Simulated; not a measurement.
Consider the following.

```
CELL_PARAMETERS angstrom
      4.57653     0.00000     0.00000
     -2.28827     3.96339     0.00000
      0.00000     0.00000     7.45613
ATOMIC_POSITIONS crystal
  Mg 0.33333 0.66667 0.99692
  Mg 0.66667 0.33333 0.49692
  Te 0.33333 0.66667 0.37308
  Te 0.66667 0.33333 0.87308
```

Computed with r2SCAN with spin-orbit coupling, rigid bands (plane waves, PAW). How the cell was made: cell and atoms relaxed with r2SCAN.

Problem. What conductivity effective mass do dilute electrons have at 300 K?

Solution. 0.21 (x), 0.21 (y), 0.186 (z) mₑ.

Problem. What conductivity effective mass do dilute holes have at 300 K?

Solution. 1.28 (x), 1.28 (y), 1.01 (z) mₑ.

Problem. And the band gap?

Solution. 2.91 eV at this level; semilocal functionals usually fall short of the measured gap.

Rigid bands, one relaxation time for all states, no polarons.
